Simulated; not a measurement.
The reference is MgSe in the rock salt structure (space group Fm-3m, No. 225; a = 5.450 Å). Axes: x, y, z lie along the cube axes.

Structures relaxed with PBEsol (PAW, spin-orbit coupling left out).

Base:

Simulated powder pattern, Cu Kα, λ = 1.54184 Å (kinematic, ideal powder, no thermal factors, no anomalous dispersion; the 10 strongest lines at most, above 2 %, up to 2θ = 90°):

| 2θ (°) | I/Imax (%) | hkl |
|---|---|---|
| 28.37 | 51 | (111) |
| 32.87 | 100 | (200) |
| 47.17 | 71 | (220) |
| 55.96 | 23 | (311) |
| 58.69 | 24 | (222) |
| 68.92 | 11 | (400) |
| 76.14 | 9.5 | (331) |
| 78.49 | 31 | (420) |
| 87.74 | 23 | (422) |

After one change:

Simulated powder pattern, Cu Kα, λ = 1.54184 Å (kinematic, ideal powder, no thermal factors, no anomalous dispersion; the 10 strongest lines at most, above 2 %, up to 2θ = 90°):

```tsv
2θ (°)	I/Imax (%)
28.29	13
28.47	38
32.94	100
47.16	36
47.38	35
56.11	11
58.91	18
78.51	15
78.85	15
88.04	12
```

### Question
Which change produced these results?
(A) biaxial strain −2.50 %, plane normal [111], relaxed out of plane
(B) biaxial strain −1.25 %, plane normal [111], relaxed out of plane
(C) biaxial strain −0.42 %, plane normal [111], relaxed out of plane
(D) biaxial strain +1.67 %, plane normal [111], relaxed out of plane

### Answer
C, biaxial strain −0.42 %, plane normal [111], relaxed out of plane. Its volume per atom is 20.11 Å³ against 20.23 Å³, and its space group is R-3m (No. 166).

Whether these cells are dynamically stable was not tested.
